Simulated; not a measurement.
CsCl-type RuAl, treated with PBEsol (PAW).

Numerical settings: plane-wave cutoff 520 eV, 22×22×22 k mesh, Fermi–Dirac smearing of width 0.059 eV, no spin polarisation, scalar-relativistic PAW data made under PBE.

Computed at the level's own relaxed cell.

Hill averages of the elastic tensor: K = 219.5 GPa, G = 115.4 GPa. Volume 13.179 Å³/atom, mean atomic mass 64.026 u.

Question: Work out the density, the sound velocities of a polycrystal and the elastic Debye temperature, and Pugh's ratio at this level.

Answer: ρ = 1.66054 × 64.026/13.179 = 8.067 g/cm³. v_l = √[(K + 4G/3)/ρ] = 6.803 km/s and v_t = √(G/ρ) = 3.782 km/s. The mean follows from 3/v_m³ = 1/v_l³ + 2/v_t³: v_m = 4.212 km/s. Θ_D = (ħ/k_B) v_m (6π²/V)^(1/3) = 76.38 K Å s/km × 4.212 × 1.6501 Å⁻¹ = 531 K, counting all atoms of the cell. K/G = 1.90, to be set beside Pugh's rough bound of 1.75 between brittle and ductile metals.
